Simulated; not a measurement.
Results of r²SCAN+rVV10 (plane waves, PAW) for rutile VO2 (high-temperature phase).

Numerical settings: plane-wave cutoff 560 eV, 12×12×20 k mesh (along the axes of the cell as run), Fermi–Dirac smearing 0.05 eV, spin-polarised with parallel moments, scalar-relativistic PAW data made under PBE.

Computed at the level's own relaxed cell.

Question: Estimate the equilibrium volume per atom, lattice parameter c, lattice constant a and pressure derivative B′ of the bulk modulus that the calculation returns.

Answer: 
equilibrium volume per atom: 9.66 Å³/atom
lattice parameter c: 2.826 Å
lattice constant a: 4.529 Å
pressure derivative B′ of the bulk modulus: 5.8

Note: the magnetic order was assumed, not searched for or taken from measurement; symmetry holds this phase in the static calculation, where it need not be a minimum; the relaxation could not lower the start's symmetry, so the cell can be a saddle point above a distorted one; the bulk modulus comes from volumes at which shape and atoms were relaxed; functionals without U or exact exchange can leave correlated insulators metallic, so the missing gap need not be real.

Cost on a shared machine: very roughly 50 core-minutes.
